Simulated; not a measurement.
monolayer 1H WS2 under biaxial strain, in the program (plane waves at 420 eV, PAW): atoms relaxed with PBE at each strain, HSE06 single points on those structures. Levels are read on the runs' k-meshes and count down from the vacuum level; no spin-orbit coupling.

```
WS2
1.0
    3.18740     0.00000     0.00000
   -1.59370     2.76037     0.00000
    0.00000     0.00000    22.50000
W S
1 2
Direct
  0.33333   0.66667   0.50000
  0.66667   0.33333   0.56983
  0.66667   0.33333   0.43017
```

```json
[
 {"strain (%)": "-4", "energy cost, PBE (eV a cell)": "?", "thickness (Å)": "3.24", "valence edge, PBE (eV)": "5.55", "conduction edge, PBE (eV)": "3.78", "valence edge, HSE06 (eV)": "5.98", "conduction edge, HSE06 (eV)": "?"},
 {"strain (%)": "-2", "energy cost, PBE (eV a cell)": "?", "thickness (Å)": "3.19", "valence edge, PBE (eV)": "5.63", "conduction edge, PBE (eV)": "3.72", "valence edge, HSE06 (eV)": "6.04", "conduction edge, HSE06 (eV)": "3.54"},
 {"strain (%)": "+0", "energy cost, PBE (eV a cell)": "0.000", "thickness (Å)": "3.14", "valence edge, PBE (eV)": "5.72", "conduction edge, PBE (eV)": "3.91", "valence edge, HSE06 (eV)": "6.12", "conduction edge, HSE06 (eV)": "3.83"},
 {"strain (%)": "+2", "energy cost, PBE (eV a cell)": "?", "thickness (Å)": "3.10", "valence edge, PBE (eV)": "5.60", "conduction edge, PBE (eV)": "4.26", "valence edge, HSE06 (eV)": "6.02", "conduction edge, HSE06 (eV)": "4.22"},
 {"strain (%)": "+4", "energy cost, PBE (eV a cell)": "?", "thickness (Å)": "3.06", "valence edge, PBE (eV)": "5.49", "conduction edge, PBE (eV)": "4.57", "valence edge, HSE06 (eV)": "5.89", "conduction edge, HSE06 (eV)": "4.56"},
 {"strain (%)": "+6", "energy cost, PBE (eV a cell)": "?", "thickness (Å)": "3.02", "valence edge, PBE (eV)": "5.40", "conduction edge, PBE (eV)": "4.85", "valence edge, HSE06 (eV)": "5.80", "conduction edge, HSE06 (eV)": "4.87"}
]
```

Task: Some entries are withheld; supply them.

Result: 
- -4, energy cost, PBE (eV a cell): 0.168
- -4, conduction edge, HSE06 (eV): 3.60
- -2, energy cost, PBE (eV a cell): 0.040
- +2, energy cost, PBE (eV a cell): 0.037
- +4, energy cost, PBE (eV a cell): 0.143
- +6, energy cost, PBE (eV a cell): 0.311

The program is a code for electronic structure.
